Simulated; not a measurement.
SrSnO3 (Pm-3m, No. 221, 5 atoms in the cell; start mp-546973; a measured phase of this formula has another space group) was calculated with dielectric-dependent PBEsol hybrid (plane waves, PAW).

Run with plane-wave cutoff 460 eV, 6×6×6 k mesh, Fermi–Dirac smearing 0.01 eV, scalar-relativistic PAW data made under PBE.

Cell (relaxed with PBEsol):

```cif
data_O3SnSr
_chemical_formula_sum 'Sr1 Sn1 O3'
_space_group_name_H-M_alt 'Pm-3m'
_space_group_IT_number 221
_space_group_name_Hall '-P 4 2 3'
_cell_length_a 4.05807
_cell_length_b 4.05807
_cell_length_c 4.05807
_cell_angle_alpha 90.000
_cell_angle_beta 90.000
_cell_angle_gamma 90.000
loop_
_atom_site_label
_atom_site_type_symbol
_atom_site_symmetry_multiplicity
_atom_site_Wyckoff_symbol
_atom_site_fract_x
_atom_site_fract_y
_atom_site_fract_z
_atom_site_occupancy
Sr1 Sr 1 b 0.50000 0.50000 0.50000 1
Sn1 Sn 1 a 0.00000 0.00000 0.00000 1
O1 O 3 d 0.00000 0.00000 0.50000 1
```

Q: Predict the band gap and smallest direct gap on the k points sampled.

A: 
band gap: 3.60 eV (on the SCF k mesh)
smallest direct gap on the k points sampled: 4.43 eV

Note: cell and atoms aren't relaxed at this level (pressure -4.3 GPa).

Spin–orbit coupling is not included.

The computed numbers hold no vibrational or temperature effects.

Computing time: about 2.7 core-minutes (a rough figure).

A start named mp-… is a Materials Project structure, which need not be a measured phase.

The program is a code for electronic structure.
